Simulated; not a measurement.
A structure of (MgO)6/(ScN)6 rock salt (001) superlattice on MgO +3.0% off equilibrium:

```yaml
crystal:
  lattice:
    - [3.09799, 0.00000, 0.00000]
    - [0.00000, 3.09799, 0.00000]
    - [0.00000, 0.00000, 26.36387]
  atoms:
    - { symbol: Mg, position: [0.00000, 0.00000, 0.00000] }
    - { symbol: O, position: [0.50000, 0.50000, 0.00000] }
    - { symbol: Mg, position: [0.50000, 0.50000, 0.07898] }
    - { symbol: O, position: [0.00000, 0.00000, 0.07898] }
    - { symbol: Mg, position: [0.00000, 0.00000, 0.15795] }
    - { symbol: O, position: [0.50000, 0.50000, 0.15795] }
    - { symbol: Mg, position: [0.50000, 0.50000, 0.23693] }
    - { symbol: O, position: [0.00000, 0.00000, 0.23693] }
    - { symbol: Mg, position: [0.00000, 0.00000, 0.31591] }
    - { symbol: O, position: [0.50000, 0.50000, 0.31591] }
    - { symbol: Mg, position: [0.50000, 0.50000, 0.39489] }
    - { symbol: O, position: [0.00000, 0.00000, 0.39489] }
    - { symbol: Sc, position: [0.00000, 0.00000, 0.47822] }
    - { symbol: N, position: [0.50000, 0.50000, 0.47822] }
    - { symbol: Sc, position: [0.50000, 0.50000, 0.56591] }
    - { symbol: N, position: [0.00000, 0.00000, 0.56591] }
    - { symbol: Sc, position: [0.00000, 0.00000, 0.65360] }
    - { symbol: N, position: [0.50000, 0.50000, 0.65360] }
    - { symbol: Sc, position: [0.50000, 0.50000, 0.74129] }
    - { symbol: N, position: [0.00000, 0.00000, 0.74129] }
    - { symbol: Sc, position: [0.00000, 0.00000, 0.82898] }
    - { symbol: N, position: [0.50000, 0.50000, 0.82898] }
    - { symbol: Sc, position: [0.50000, 0.50000, 0.91667] }
    - { symbol: N, position: [0.00000, 0.00000, 0.91667] }
```

Computed with PBE (plane waves to 420 eV, PAW). No spin–orbit coupling. Its k-point mesh 10×10×1, Fermi–Dirac width 0.01 eV.

### Question
What forces act on the atoms (eV/Å, in the order given), and what is the pressure?

### Answer
```
atom     Fx     Fy      Fz
----  -----  -----  ------
Mg1   0.000  0.000  -0.168
O2    0.000  0.000   0.343
Mg3   0.000  0.000   0.014
O4    0.000  0.000  -0.001
Mg5   0.000  0.000   0.001
O6    0.000  0.000   0.000
Mg7   0.000  0.000  -0.001
O8    0.000  0.000   0.000
Mg9   0.000  0.000  -0.014
O10   0.000  0.000   0.001
Mg11  0.000  0.000   0.168
O12   0.000  0.000  -0.343
Sc13  0.000  0.000   0.299
N14   0.000  0.000   0.138
Sc15  0.000  0.000  -0.020
N16   0.000  0.000  -0.023
Sc17  0.000  0.000   0.002
N18   0.000  0.000  -0.003
Sc19  0.000  0.000  -0.002
N20   0.000  0.000   0.003
Sc21  0.000  0.000   0.020
N22   0.000  0.000   0.023
Sc23  0.000  0.000  -0.299
N24   0.000  0.000  -0.138
```

Pressure: 2.70 GPa.
